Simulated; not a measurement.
A structure of (Ru,Co) alloy cell CoRu (hexagonal close-packed start) (started ferromagnetic) off equilibrium:

```
CELL_PARAMETERS angstrom
      0.00088    -4.53905    -4.18849
     -0.01616     4.53918    -4.18863
      5.25238    -0.00990     4.19809
ATOMIC_POSITIONS crystal
  Co 0.58751 0.42161 0.25535
  Ru 0.22507 0.55919 0.01715
  Co 0.70206 0.04329 0.00117
  Co 0.33598 0.15617 0.75034
  Co 0.45207 0.79118 0.50019
  Ru 0.95383 0.28613 0.48385
  Co 0.07429 0.90885 0.24881
  Ru 0.83802 0.67450 0.75138
  Ru 0.52425 0.18820 0.48612
  Ru 0.16965 0.32347 0.24348
  Co 0.67338 0.83236 0.25427
  Co 0.30353 0.96720 0.00295
  Ru 0.41576 0.59818 0.75789
  Ru 0.92053 0.07625 0.74185
  Co 0.04244 0.71582 0.49663
  Ru 0.78164 0.45760 0.00858
```
Starting moments (μB, in the order of the record's atoms Co Ru Co Co Co Ru Co Ru Ru Ru Co Co Ru Ru Co Ru): 1.7 0.0 1.7 1.7 1.7 0.0 1.7 0.0 0.0 0.0 1.7 1.7 0.0 0.0 1.7 0.0.

Level of theory: PBE (plane waves to 420 eV, PAW). No spin–orbit coupling. Its k-point mesh 6×6×6, Fermi–Dirac width 0.05 eV.

Question: What forces act on the atoms (eV/Å, in the order given), and what is the pressure?

Answer: 
```json
[
 {"atom": "Co1", "Fx": "0.004", "Fy": "-0.024", "Fz": "0.164"},
 {"atom": "Ru2", "Fx": "-0.572", "Fy": "0.286", "Fz": "0.855"},
 {"atom": "Co3", "Fx": "-0.046", "Fy": "-0.208", "Fz": "-0.225"},
 {"atom": "Co4", "Fx": "0.001", "Fy": "0.235", "Fz": "-0.218"},
 {"atom": "Co5", "Fx": "-0.013", "Fy": "-0.158", "Fz": "-0.041"},
 {"atom": "Ru6", "Fx": "0.705", "Fy": "0.323", "Fz": "0.198"},
 {"atom": "Co7", "Fx": "-0.030", "Fy": "-0.040", "Fz": "-0.164"},
 {"atom": "Ru8", "Fx": "-0.077", "Fy": "-0.470", "Fz": "0.671"},
 {"atom": "Ru9", "Fx": "0.668", "Fy": "-0.032", "Fz": "-0.833"},
 {"atom": "Ru10", "Fx": "0.156", "Fy": "0.221", "Fz": "-0.068"},
 {"atom": "Co11", "Fx": "-0.133", "Fy": "0.094", "Fz": "-0.060"},
 {"atom": "Co12", "Fx": "-0.018", "Fy": "0.140", "Fz": "0.242"},
 {"atom": "Ru13", "Fx": "-0.467", "Fy": "-0.589", "Fz": "0.135"},
 {"atom": "Ru14", "Fx": "0.415", "Fy": "0.741", "Fz": "-0.133"},
 {"atom": "Co15", "Fx": "-0.026", "Fy": "-0.223", "Fz": "0.246"},
 {"atom": "Ru16", "Fx": "-0.565", "Fy": "-0.296", "Fz": "-0.769"}
]
```

Pressure: -3.05 GPa.
